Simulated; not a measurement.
# A computed series for hypothetical diamond Ta: thickness series

The parent structure is Ta in the diamond structure (space group Fd-3m, No. 227; a hypothetical phase, not in the database extracts checked).

```
Ta
1.0
    0.00000     3.05197     3.05197
    3.05197     0.00000     3.05197
    3.05197     3.05197     0.00000
Ta
2
Direct
  0.75000   0.75000   0.75000
  0.50000   0.50000   0.50000
```

Cartesian axes are those of the cell as printed.

Free-standing slabs (2 atom(s) a layer) normal to [110] with 15 Å of vacuum; in-plane cell held at bulk and atoms relaxed. Layers are counted as cut. From three layers up the slabs collapsed to much thinner, denser structures that are no longer diamond-like; the four-layer slab merged into two flat planes, so thickness doesn't grow steadily with the layer count.

Level of theory: Kohn–Sham DFT with the PBE functional, run with PAW and 420 eV plane waves, spin-orbit coupling left out.

Notes on the quantities. layer's space group: with vacuum.

```tsv
case	thickness between the outermost nuclei	layer's space group	shortest interatomic distance
base	–	–	2.643 Å
1 layer	–	Pmma (No. 51)	2.424 Å
2 layers	2.09 Å	Pmna (No. 53)	2.470 Å
3 layers	2.53 Å	Pmma (No. 51)	2.527 Å
4 layers	2.44 Å	Cmme (No. 67)	2.643 Å
5 layers	6.71 Å	Pmma (No. 51)	2.450 Å
6 layers	6.97 Å	Pmna (No. 53)	2.613 Å
7 layers	8.10 Å	Pmma (No. 51)	2.686 Å
```

Stability against distortions was not tested. The final runs are not spin-polarised. Magnetic states of these hypothetical structures were not tried.
